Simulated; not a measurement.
Base system: ZnSiP$_{2}$ in the chalcopyrite structure (space group I-42d, No. 122; a = 5.4185 Å, c = 10.5397 Å). Axes: x, y, z lie along a, b, c of the conventional cell.

Method: DFT with PBE, PAW potentials and a 420 eV plane-wave cutoff, no SOC.

For the base:

Valence-band top at Γ: 0.00, -0.13, -0.13 eV
Hole mass: 0.16 mₑ along c, 0.40 mₑ across (at Γ)

Perturbation: uniaxial strain ε_zz = +0.75 %, all other strain components held at zero, atoms relaxed at fixed cell.

### Question
Predict the new valence-band top at Γ.

### Answer
The valence-band top at Γ (three highest levels, from the VBM) changes from 0.00, -0.13, -0.13 eV to 0.00, -0.09, -0.09 eV.

### Question
What does the calculation give for the hole mass after the change?

### Answer
The hole mass goes from 0.16 mₑ along c, 0.40 mₑ across (at Γ) to 0.16 mₑ along z, 0.41 mₑ across (at Γ).

### Question
What happens to the energy relative to the base?

### Answer
The energy rises by 0.4 meV/atom.

### Question
Predict the new stress.

### Answer
The stress (xx, yy, zz, yz, xz, xy; compression positive) comes out as (-0.44, -0.44, -0.99, 0.00, 0.00, 0.00) GPa.

The levels and masses belong to the bands next to the band gap. Effective masses come from finite differences of ±0.01 Å⁻¹. No phonon test of stability was made.
